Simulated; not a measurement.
Start of a relaxation of (SrTiO3)4/(KTaO3)1 cubic perovskite (001) superlattice on SrTiO3 (untilted, as the cell's symmetry holds it, where a distortion can lie lower):

```
CELL_PARAMETERS angstrom
      3.93647     0.00000     0.00000
      0.00000     3.93647     0.00000
      0.00000     0.00000    19.83524
ATOMIC_POSITIONS crystal
  Sr 0.00000 0.00000 0.00000
  O  0.50000 0.50000 0.00000
  Ti 0.50000 0.50000 0.09923
  O  0.50000 0.00000 0.09923
  O  0.00000 0.50000 0.09923
  Sr 0.00000 0.00000 0.19846
  O  0.50000 0.50000 0.19846
  Ti 0.50000 0.50000 0.29769
  O  0.50000 0.00000 0.29769
  O  0.00000 0.50000 0.29769
  Sr 0.00000 0.00000 0.39692
  O  0.50000 0.50000 0.39692
  Ti 0.50000 0.50000 0.49615
  O  0.50000 0.00000 0.49615
  O  0.00000 0.50000 0.49615
  Sr 0.00000 0.00000 0.59538
  O  0.50000 0.50000 0.59538
  Ti 0.50000 0.50000 0.69461
  O  0.50000 0.00000 0.69461
  O  0.00000 0.50000 0.69461
  K  0.00000 0.00000 0.79576
  O  0.50000 0.50000 0.79576
  Ta 0.50000 0.50000 0.89884
  O  0.50000 0.00000 0.89884
  O  0.00000 0.50000 0.89884
```

Method: PBE (plane waves to 420 eV, PAW). No spin–orbit coupling; the runs are not spin-polarised. Its k-point mesh 9×9×2, Fermi–Dirac width 0.05 eV.

Held fixed: cell quantities a, b, angles; free forces relaxed under 0.02 eV/Å.

### Question
What does it relax into, and how much energy is released?

### Answer
The energy falls by 0.773 eV, and the end has space group P4mm, which the start had and the run cannot lower.

```
CELL_PARAMETERS angstrom
      3.93647     0.00000     0.00000
      0.00000     3.93647     0.00000
      0.00000     0.00000    20.03852
ATOMIC_POSITIONS crystal
  Sr 0.00000 0.00000 0.00668
  O  0.50000 0.50000 0.99559
  Ti 0.50000 0.50000 0.10310
  O  0.50000 0.00000 0.09589
  O  0.00000 0.50000 0.09589
  Sr 0.00000 0.00000 0.20357
  O  0.50000 0.50000 0.19506
  Ti 0.50000 0.50000 0.30259
  O  0.50000 0.00000 0.29481
  O  0.00000 0.50000 0.29481
  Sr 0.00000 0.00000 0.40251
  O  0.50000 0.50000 0.39437
  Ti 0.50000 0.50000 0.50168
  O  0.50000 0.00000 0.49379
  O  0.00000 0.50000 0.49379
  Sr 0.00000 0.00000 0.60167
  O  0.50000 0.50000 0.59357
  Ti 0.50000 0.50000 0.69927
  O  0.50000 0.00000 0.69041
  O  0.00000 0.50000 0.69041
  K  0.00000 0.00000 0.79102
  O  0.50000 0.50000 0.79644
  Ta 0.50000 0.50000 0.89617
  O  0.50000 0.00000 0.89975
  O  0.00000 0.50000 0.89975
```
